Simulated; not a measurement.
A 55-atom cell of H interstitial in bcc Nb, charge 0, off equilibrium (a step of a relaxation). Computed with PBE, PAW (plane waves to 420 eV). 4×4×4 shifted k-points, no spin polarisation. The relaxation began from host sites. No random moves were made, so the site's symmetry is held. Other starts of this defect can end lower.

```
55
Lattice="9.933 0.000 0.000 0.000 9.933 0.000 0.000 0.000 9.933" Properties=species:S:1:pos:R:3 pbc="T T T"
Nb     0.000     0.000     0.000
Nb     1.655     1.655     1.655
Nb     0.000     0.000     3.311
Nb     1.655     1.655     4.966
Nb     0.000     0.000     6.622
Nb     1.655     1.655     8.277
Nb     0.000     3.311     0.000
Nb     1.655     4.966     1.655
Nb     0.000     3.311     3.311
Nb     1.655     4.966     4.966
Nb     0.000     3.311     6.622
Nb     1.655     4.966     8.277
Nb     0.000     6.622     0.000
Nb     1.655     8.277     1.655
Nb     0.000     6.622     3.311
Nb     1.655     8.277     4.966
Nb     0.000     6.622     6.622
Nb     1.655     8.277     8.277
Nb     3.311     0.000     0.000
Nb     4.966     1.655     1.655
Nb     3.311     0.000     3.311
Nb     4.966     1.655     4.966
Nb     3.311     0.000     6.622
Nb     4.966     1.655     8.277
Nb     3.311     3.311     0.000
Nb     4.966     4.966     1.655
Nb     3.311     3.311     3.311
Nb     4.966     4.966     4.966
Nb     3.311     3.311     6.622
Nb     4.966     4.966     8.277
Nb     3.311     6.622     0.000
Nb     4.966     8.277     1.655
Nb     3.311     6.622     3.311
Nb     4.966     8.277     4.966
Nb     3.311     6.622     6.622
Nb     4.966     8.277     8.277
Nb     6.622     0.000     0.000
Nb     8.277     1.655     1.655
Nb     6.622     0.000     3.311
Nb     8.277     1.655     4.966
Nb     6.622     0.000     6.622
Nb     8.277     1.655     8.277
Nb     6.622     3.311     0.000
Nb     8.277     4.966     1.655
Nb     6.622     3.311     3.311
Nb     8.277     4.966     4.966
Nb     6.622     3.311     6.622
Nb     8.277     4.966     8.277
Nb     6.622     6.622     0.000
Nb     8.277     8.277     1.655
Nb     6.622     6.622     3.311
Nb     8.277     8.277     4.966
Nb     6.622     6.622     6.622
Nb     8.277     8.277     8.277
H      1.655     1.655     0.000
```

Problem. Which atoms (counted from 1) feel the largest forces, and how much energy is released by the end of this relaxation?

Solution. 
```json
[
 {"atom": "Nb2", "Fx": "0.00", "Fy": "0.00", "Fz": "3.06", "size (eV/Å)": "3.06"},
 {"atom": "Nb6", "Fx": "0.00", "Fy": "0.00", "Fz": "-3.06", "size (eV/Å)": "3.06"},
 {"atom": "Nb7", "Fx": "-0.16", "Fy": "0.16", "Fz": "0.00", "size (eV/Å)": "0.23"},
 {"atom": "Nb1", "Fx": "-0.16", "Fy": "-0.16", "Fz": "0.00", "size (eV/Å)": "0.23"},
 {"atom": "Nb25", "Fx": "0.16", "Fy": "0.16", "Fz": "0.00", "size (eV/Å)": "0.23"},
 {"atom": "Nb19", "Fx": "0.16", "Fy": "-0.16", "Fz": "0.00", "size (eV/Å)": "0.23"}
]
```
Relaxation lowers the energy by 0.52 eV.
